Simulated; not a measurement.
BAsO4 (I-4, No. 82, 6 atoms in the cell; start COD 1010300), treated with G0W0@PBEsol+SOC (plane waves, hard PAW, contour deformation, complete-basis limit, spin–orbit shift from PBEsol).

Settings: largest k mesh 6×6×6 (not extrapolated in the mesh).

Cell (measured lattice):

```cif
data_AsBO4
_chemical_formula_sum 'As1 B1 O4'
_space_group_name_H-M_alt 'P 1'
_space_group_IT_number 1
_cell_length_a 4.63501
_cell_length_b 4.63501
_cell_length_c 4.63501
_cell_angle_alpha 122.511
_cell_angle_beta 122.511
_cell_angle_gamma 85.703
loop_
_space_group_symop_operation_xyz
  'x, y, z'
loop_
_atom_site_label
_atom_site_type_symbol
_atom_site_fract_x
_atom_site_fract_y
_atom_site_fract_z
_atom_site_occupancy
As1 As 0.00000 0.00000 0.00000 1
B1 B 0.75000 0.25000 0.50000 1
O1 O 0.40000 0.30000 0.42000 1
O2 O 0.70000 0.12000 0.10000 1
O3 O 0.88000 0.98000 0.58000 1
O4 O 0.02000 0.60000 0.90000 1
```

What does this level give for the band gap?


- band gap: 8.27 eV

Note: spin–orbit coupling enters as the shift of the gap found with a semilocal functional; the file's cell can be that of a phase stable at another temperature; cell and atoms aren't relaxed at this level.

Static lattice: no zero-point or thermal effects.

The program is a first-principles code.
